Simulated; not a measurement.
Start from TiO2 in the anatase structure (space group I4_1/amd, No. 141; a = 3.7988 Å, c = 9.7007 Å). Axes: x, y, z lie along a, b, c of the conventional cell.

Computed with PBE, spin-orbit coupling left out.

Perturbation: a pure shear with ε_xz = ε_zx = 0.0100; the atoms relax in the strained cell.

What does the calculation give for the largest internal atomic displacement after the change?

The largest internal atomic displacement is 0.029 Å.

Predict the new energy relative to the base.

The energy grows by 0.7 meV/atom.

What happens to the stress?

The stress (xx, yy, zz, yz, xz, xy; compression positive) comes out as (0.02, -0.10, -0.02, 0.00, -0.96, 0.00) GPa.

No phonon test of stability was made. All final runs are without spin polarisation.
